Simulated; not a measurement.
```xyz
40
Lattice="4.0246 0.0000 0.0000 0.0000 4.0246 0.0000 0.0000 0.0000 32.1742" Properties=species:S:1:pos:R:3 pbc="T T T"
Sr     0.0000     0.0000     0.1776
O      2.0123     2.0123    -0.0380
Ti     2.0123     2.0123     2.0039
O      2.0123     0.0000     1.8675
O      0.0000     2.0123     1.8675
K      0.0000     0.0000     3.8877
O      2.0123     2.0123     3.9615
Ta     2.0123     2.0123     5.9136
O      2.0123     0.0000     5.9731
O      0.0000     2.0123     5.9731
K      0.0000     0.0000     7.9549
O      2.0123     2.0123     7.9985
Ta     2.0123     2.0123     9.9493
O      2.0123     0.0000    10.0109
O      0.0000     2.0123    10.0109
K      0.0000     0.0000    11.9939
O      2.0123     2.0123    12.0349
Ta     2.0123     2.0123    13.9857
O      2.0123     0.0000    14.0474
O      0.0000     2.0123    14.0474
K      0.0000     0.0000    16.0307
O      2.0123     2.0123    16.0715
Ta     2.0123     2.0123    18.0222
O      2.0123     0.0000    18.0840
O      0.0000     2.0123    18.0840
K      0.0000     0.0000    20.0670
O      2.0123     2.0123    20.1081
Ta     2.0123     2.0123    22.0590
O      2.0123     0.0000    22.1206
O      0.0000     2.0123    22.1206
K      0.0000     0.0000    24.1015
O      2.0123     2.0123    24.1446
Ta     2.0123     2.0123    26.0973
O      2.0123     0.0000    26.1578
O      0.0000     2.0123    26.1578
K      0.0000     0.0000    28.1234
O      2.0123     2.0123    28.1805
Ta     2.0123     2.0123    30.1536
O      2.0123     0.0000    30.2309
O      0.0000     2.0123    30.2309
```

Computed with PBE (plane waves to 420 eV, PAW). No spin–orbit coupling; the runs are not spin-polarised. Its k-point mesh 9×9×1, Fermi–Dirac width 0.05 eV.

This cell holds two materials in layers. Name them, and give the strain, in plane and along the normal, of the thinner layer's material when its bulk is held on this in-plane lattice.

A (001) superlattice of 1 unit cells of SrTiO3 and 7 of KTaO3 (both in the cubic perovskite type), in-plane lattice that of KTaO3; the cell holds Sr1O24Ti1K7Ta7 (untilted, as the cell's symmetry holds it, where a distortion can lie lower; ending in P4mm with a mean c/a of 1.00, so no longer cubic).
- strain of bulk SrTiO3 held on this lattice, in plane and along the normal: +2.24 %, then -1.30 %
